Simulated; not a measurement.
**Ta: element substitutions**

The parent structure is Ta in the bcc (W type) structure (space group Im-3m, No. 229; a = 3.2819 Å).

Each row replaces one element on all its sites; cell and atoms are relaxed.

Levels (PAW): PBEsol (420 eV, no SOC); r2SCAN (500 eV, no spin-orbit coupling).

Pressures by level, all at the geometries relaxed with PBEsol:

```
case      PBEsol   r2SCAN
-------  -------  -------
base     0.0 GPa  4.4 GPa
Ta → Y   0.0 GPa  3.0 GPa
Ta → Zr  0.0 GPa  4.9 GPa
```

Single points use the geometry relaxed with PBEsol. Their cutoffs differ, which shifts pressures a little. Stability against distortions was not tested. For Y, bcc is the high-temperature phase; at room temperature and ambient pressure it is hcp. The final runs are not spin-polarised. Y has a high density of states at the Fermi level and may be magnetic at this level. This is not the structure that Zr has at room temperature and ambient pressure.
